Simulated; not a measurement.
The starting structures come from a database of crystals and need not be the phases stable at ambient conditions.

The decay constant κ of evanescent states in the gap governs leakage through a thin film.

Data:

```yaml
crystal:
  lattice:
    - [3.71750, 0.00000, 0.00000]
    - [0.00000, 6.08694, 0.00000]
    - [1.85875, 0.00000, 3.21945]
  atoms:
    - { symbol: Hf, position: [0.00000, 0.00000, 0.00000] }
    - { symbol: Se, position: [0.66667, 0.26075, 0.66667] }
    - { symbol: Se, position: [0.33333, 0.73925, 0.33333] }
```

The cell was relaxed by PBE-D3(BJ); by r2SCAN it stands under a pressure of 1.6 GPa.

Transport runs along the normal of the first two printed cell vectors, the (100) plane of the conventional cell.

The gap is the functional's own, uncorrected, and κ follows it; spin-orbit coupling is left out. Mid-gap means the computed energy nearest the middle.

Problem. Predict the band gap and the smallest decay constant κ at mid-gap from r2SCAN.

Solution. Gap 0.58 eV on a 10×6×10 mesh; κ = 0.095 1/Å, at the zone centre.
